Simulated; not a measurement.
**C54 TiSi2 (1 0 0) on silicon (0 0 1), P on 5 of 5 substrate sites at each interface (film strained to the substrate, faces as cut)**

A periodic stack without vacuum, C54 TiSi2 (1 0 0) on silicon (0 0 1), P on 5 of 5 substrate sites at each interface (film strained to the substrate, faces as cut): substrate slab Si50P10, film Si32Ti16, surface cells [[-3, -1], [-1, -2]] and [[-2, -1], [0, -1]], film strained by +1.0 and +4.6 %, faces Si/Si and SiTi/SiTi as cut (like faces can put a slab off its formula). The film's axes are taken in order of length, so its (1 0 0) plane is normal to the shortest axis of C54 TiSi2, which many papers call b.

The start was prepared with a machine-learned potential, and the result is one local minimum, with the in-plane cell held and forces under 0.04 eV/Å; the film can end far from its bulk form.

The numbers are results of PBE (plane waves to 420 eV, PAW), not measurements. Spin–orbit coupling is left out; the runs are not spin-polarised; PBE gaps are too small against experiment. Its k-point mesh 3×3×1, Fermi–Dirac width 0.05 eV.

- interface area: 74.8 Å²
- period: 26.29 Å
- gaps between the outermost planes at the two interfaces: 0.35 and 1.01 Å
- P–Ti contacts across the interfaces within 1.22 times the sum of covalent radii: 12, mean 2.62 Å
- P–Si contacts across the interfaces within 1.22 times the sum of covalent radii: 11, mean 2.38 Å
- Si–Ti contacts across the interfaces within 1.22 times the sum of covalent radii: 2, mean 2.63 Å
- hole barrier (PBE, at the middle of a substrate layer that carries a field): 0.39 eV
- electron barrier (PBE, at the middle of a substrate layer that carries a field): 0.22 eV
- slope of the mean potential energy in the substrate: +1.0 MV/cm × e

```
CELL_PARAMETERS angstrom
      8.64526    -0.00193    -0.27836
     -0.00419     8.64636    -0.21269
     -1.45841    -3.96996    26.45935
ATOMIC_POSITIONS crystal
  Si 0.72585 0.64181 0.07675
  Si 0.33266 0.82700 0.07822
  Si 0.50692 0.23861 0.07643
  Si 0.11877 0.42354 0.07986
  Si 0.93996 0.02047 0.07052
  P  0.51124 0.71293 0.02556
  P  0.12936 0.87519 0.02138
  P  0.29348 0.29883 0.02646
  P  0.89245 0.47128 0.03169
  P  0.65166 0.14123 0.01133
  Si 0.84936 0.37946 0.17784
  Si 0.45260 0.58479 0.18024
  Si 0.65616 0.98553 0.17914
  Si 0.25464 0.18418 0.18172
  Si 0.05256 0.78473 0.17994
  Si 0.63595 0.46174 0.12637
  Si 0.23772 0.65485 0.12830
  Si 0.43927 0.05956 0.12892
  Si 0.04012 0.24462 0.12854
  Si 0.84563 0.86476 0.12669
  Si 0.78158 0.73675 0.28279
  Si 0.38217 0.93907 0.28363
  Si 0.58007 0.33981 0.28460
  Si 0.17966 0.53961 0.28388
  Si 0.98014 0.14175 0.28374
  Si 0.56856 0.81268 0.23119
  Si 0.16730 0.01106 0.23263
  Si 0.36748 0.41340 0.23269
  Si 0.96604 0.60738 0.23035
  Si 0.76461 0.21328 0.23192
  Si 0.91073 0.49870 0.38931
  Si 0.50905 0.69302 0.38660
  Si 0.70713 0.09269 0.38614
  Si 0.30606 0.29258 0.38954
  Si 0.10876 0.89728 0.38694
  Si 0.69717 0.56661 0.33583
  Si 0.29495 0.76755 0.33537
  Si 0.49159 0.16727 0.33616
  Si 0.09485 0.36865 0.33677
  Si 0.89422 0.96602 0.33450
  Si 0.83753 0.86548 0.49232
  Si 0.43708 0.04132 0.49086
  Si 0.64013 0.44878 0.48957
  Si 0.23957 0.65443 0.49083
  Si 0.02357 0.24218 0.49499
  Si 0.62308 0.92035 0.43799
  Si 0.21675 0.12098 0.44255
  Si 0.42360 0.52244 0.43894
  Si 0.02340 0.73233 0.44057
  Si 0.82357 0.31743 0.43841
  P  0.98534 0.64708 0.59044
  P  0.59075 0.77500 0.59310
  P  0.73439 0.21380 0.59792
  P  0.35215 0.40066 0.58342
  P  0.28969 0.96062 0.62072
  Si 0.76674 0.67455 0.53849
  Si 0.38388 0.86073 0.54545
  Si 0.54379 0.27509 0.53892
  Si 0.13720 0.48036 0.53824
  Si 0.93417 0.08749 0.55418
  Si 0.96998 0.84493 0.70104
  Si 0.47602 0.34243 0.69769
  Si 0.10323 0.32753 0.69665
  Si 0.62527 0.83225 0.70372
  Si 0.89662 0.11456 0.74244
  Si 0.41751 0.61580 0.74685
  Si 0.22915 0.11576 0.73976
  Si 0.71972 0.60793 0.74610
  Si 0.97527 0.38581 0.78771
  Si 0.48349 0.88970 0.79015
  Si 0.16382 0.89309 0.78728
  Si 0.66651 0.38329 0.78955
  Si 0.85467 0.59085 0.65846
  Si 0.28498 0.22685 0.63396
  Si 0.23958 0.55166 0.67076
  Si 0.72110 0.01140 0.64602
  Si 0.00978 0.93927 0.87910
  Si 0.50727 0.42652 0.87671
  Si 0.18132 0.44568 0.87618
  Si 0.68704 0.93360 0.87993
  Si 0.94526 0.20919 0.92543
  Si 0.41133 0.68686 0.91595
  Si 0.28934 0.22394 0.91490
  Si 0.78254 0.71553 0.92791
  Si 0.04601 0.47413 0.96379
  Si 0.56697 0.90709 0.96919
  Si 0.18422 0.05448 0.97136
  Si 0.68698 0.48462 0.95930
  Si 0.92737 0.66641 0.83518
  Si 0.42401 0.15729 0.83146
  Si 0.23764 0.66832 0.83148
  Si 0.74642 0.16007 0.83550
  Ti 0.30171 0.84122 0.69864
  Ti 0.78841 0.33404 0.69388
  Ti 0.05483 0.61212 0.74303
  Ti 0.57029 0.11117 0.74195
  Ti 0.31878 0.38737 0.78747
  Ti 0.82176 0.88850 0.78865
  Ti 0.02990 0.04747 0.64810
  Ti 0.53416 0.57684 0.65237
  Ti 0.34830 0.93823 0.88405
  Ti 0.84889 0.43689 0.87858
  Ti 0.10778 0.72158 0.92762
  Ti 0.60422 0.20193 0.92466
  Ti 0.37090 0.48134 0.96933
  Ti 0.87514 0.99002 0.97310
  Ti 0.08385 0.16471 0.83370
  Ti 0.58916 0.66018 0.83546
```
